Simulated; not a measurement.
A 64-atom cell of Al on the Zn site in zinc-blende ZnS, charge +1, off equilibrium (a step of a relaxation). Method: PBE, PAW (plane waves to 420 eV). 2×2×2 shifted k-points, no spin polarisation. The relaxation began from host sites, with small random moves. Other starts of this defect can end lower.

```
64
Lattice="10.887 0.000 0.000 0.000 0.000 -10.887 0.000 10.887 0.000" Properties=species:S:1:pos:R:3 pbc="T T T"
Al    -0.015    -0.057    -0.010
Zn    -0.006     2.724    -2.781
Zn     2.689     2.772    -0.004
Zn     2.736    -0.054    -2.743
S      1.361     4.078    -1.369
S      1.353     1.364    -4.087
S      4.087     1.368    -1.365
S      4.083     4.085    -4.091
Zn     0.002     5.443     0.009
Zn     0.012     8.113    -2.748
Zn     2.663     8.169     0.013
Zn     2.716     5.450    -2.724
S      1.403     9.561    -1.387
S      1.365     6.800    -4.089
S      4.082     6.808    -1.353
S      4.085     9.519    -4.079
Zn    -0.003     0.008    -5.446
Zn     0.026     2.776    -8.164
Zn     2.721     2.726    -5.436
Zn     2.719    -0.045    -8.126
S      1.362     4.080    -6.796
S      1.304     1.349    -9.510
S      4.074     1.359    -6.803
S      4.090     4.082    -9.532
Zn     0.008     5.442    -5.440
Zn     0.016     8.218    -8.140
Zn     2.731     8.165    -5.443
Zn     2.727     5.446    -8.158
S      1.357     9.518    -6.806
S      1.369     6.803    -9.525
S      4.079     6.809    -6.811
S      4.091     9.522    -9.527
Zn     5.437     0.003    -0.005
Zn     5.446     2.729    -2.726
Zn     8.176     2.664    -0.012
Zn     8.141    -0.003    -2.776
S      6.798     4.080    -1.355
S      6.798     1.367    -4.081
S      9.567     1.337    -1.323
S      9.533     4.079    -4.087
Zn     5.436     5.447    -0.004
Zn     5.445     8.167    -2.713
Zn     8.214     8.192     0.022
Zn     8.169     5.449    -2.727
S      6.808     9.518    -1.362
S      6.802     6.801    -4.091
S      9.521     6.808    -1.368
S      9.531     9.528    -4.090
Zn     5.439     0.005    -5.437
Zn     5.452     2.724    -8.169
Zn     8.167     2.719    -5.452
Zn     8.108    -0.013    -8.176
S      6.803     4.088    -6.811
S      6.800     1.354    -9.523
S      9.531     1.358    -6.812
S      9.527     4.082    -9.535
Zn     5.435     5.444    -5.447
Zn     5.442     8.172    -8.171
Zn     8.165     8.169    -5.452
Zn     8.164     5.443    -8.174
S      6.802     9.535    -6.805
S      6.805     6.813    -9.524
S      9.527     6.797    -6.799
S      9.489     9.570    -9.543
```

Problem. Which atoms (counted from 1) feel the largest forces, and how much energy is released by the end of this relaxation?

Solution. 
| atom | Fx | Fy | Fz | size (eV/Å) |
|---|---|---|---|---|
| S13 | -0.95 | -0.08 | 0.59 | 1.12 |
| Zn4 | 0.32 | 0.80 | -0.20 | 0.88 |
| Zn43 | -0.57 | -0.44 | -0.41 | 0.83 |
| S22 | 0.01 | -0.57 | -0.56 | 0.80 |
| S64 | 0.77 | 0.05 | -0.08 | 0.78 |
Relaxation lowers the energy by 0.35 eV.
